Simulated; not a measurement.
Consider CaZrF$_{6}$ (space group Fm-3m, No. 225; a = 8.511 Å; a cell from a computed database, its experimental status unchecked).

Modification: cell and atoms relaxed at a pressure of 3 GPa.

Levels (PAW): PBEsol (420 eV, scalar-relativistic without spin-orbit coupling); PBEsol+SOC (420 eV, spin-orbit coupling included).

The geometry is relaxed with PBEsol.

| Property | Value |
|---|---|
| PBEsol lowest conduction level above the VBM at special points | Γ 7.14 eV; X 7.17 eV; K 7.29 eV; U 7.29 eV |
| PBEsol gap character | direct at Γ |

### Question
What does PBEsol+SOC give at this geometry for the valence-band top at Γ, lowest conduction level above the VBM at special points and gap character?

### Answer
The valence-band top at Γ (three highest Kramers pairs, from the VBM) is 0.00, 0.00, -0.03 eV; the lowest conduction level above the VBM at special points changes from Γ 7.14 eV; X 7.17 eV; K 7.29 eV; U 7.29 eV to Γ 7.10 eV; X 7.16 eV; K 7.27 eV; U 7.27 eV; the gap character remains direct at Γ.

Single points use the geometry relaxed with PBEsol. Differences between runs with and without spin-orbit coupling are approximate. Load acts through the strain it causes; cell and atoms are relaxed under it. Whether these cells are dynamically stable was not tested.
